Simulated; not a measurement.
Starting structure for a constructed model of the (111) surface of fcc Ag, (√3x√3)R30° layer of Si, one a cell, in the other hollow (bottom of the slab: a bare face, its two planes held).

```xyz
19
Lattice="4.4001 2.5404 0.0000 -4.4001 2.5404 0.0000 0.0000 0.0000 30.5000" Properties=species:S:1:pos:R:3 pbc="T T T"
Ag    -2.9334     1.6936     8.2237
Ag     0.0000     1.6936     8.2237
Ag     2.9334     1.6936     8.2237
Ag    -1.4667     0.8468    10.6188
Ag     1.4667     0.8468    10.6188
Ag     0.0000     3.3872    10.6188
Ag     0.0000     0.0000    13.0139
Ag    -1.4667     2.5404    13.0139
Ag     1.4667     2.5404    13.0139
Ag    -2.9334     1.6936    15.4090
Ag     0.0000     1.6936    15.4090
Ag     2.9334     1.6936    15.4090
Ag    -1.4667     0.8468    17.8041
Ag     1.4667     0.8468    17.8041
Ag     0.0000     3.3872    17.8041
Ag     0.0000     0.0000    20.1992
Ag    -1.4667     2.5404    20.1992
Ag     1.4667     2.5404    20.1992
Si    -1.4667     0.8468    22.2763
```

The numbers are results of PBE (plane waves to 420 eV, PAW), not measurements.

Slab: 19 atoms, 14.1 Å thick at the start; k 9x9x1, smearing 0.1 eV, dipole-corrected; 6 atoms held, the rest relaxed; held to the start's symmetry, so lower structures may exist; no spin, no spin-orbit, no U. Held atoms (counted from 1): 1, 2, 3, 4, 5, 6.

**Question.** Which atoms move most when this structure relaxes, how far, and what energy is gained?

**Answer.** the energy falls by 0.26 eV. In PBE it lies 0.01 eV a 1x1 cell over the lowest computed structure of the same composition ((√3x√3)R30° layer of Si, one a cell, on the site that continues the host's stacking). Moves over a fifth of the largest (Å, atoms counted from 1):

| atom | Δx | Δy | Δz |
|---|---|---|---|
| Si19 | 0.00 | 0.00 | -0.39 |
| Ag16 | 0.09 | -0.05 | 0.01 |
| Ag17 | 0.00 | 0.10 | 0.01 |
| Ag18 | -0.09 | -0.05 | 0.01 |

Path of the relaxation:

```json
[
 {"step": "1", "E − E_final (eV)": "0.256", "largest force component (eV/Å)": "1.269"},
 {"step": "2", "E − E_final (eV)": "0.040", "largest force component (eV/Å)": "0.439"},
 {"step": "3", "E − E_final (eV)": "0.003", "largest force component (eV/Å)": "0.064"},
 {"step": "4", "E − E_final (eV)": "0.000", "largest force component (eV/Å)": "0.023"},
 {"step": "5", "E − E_final (eV)": "0.000", "largest force component (eV/Å)": "0.005"}
]
```
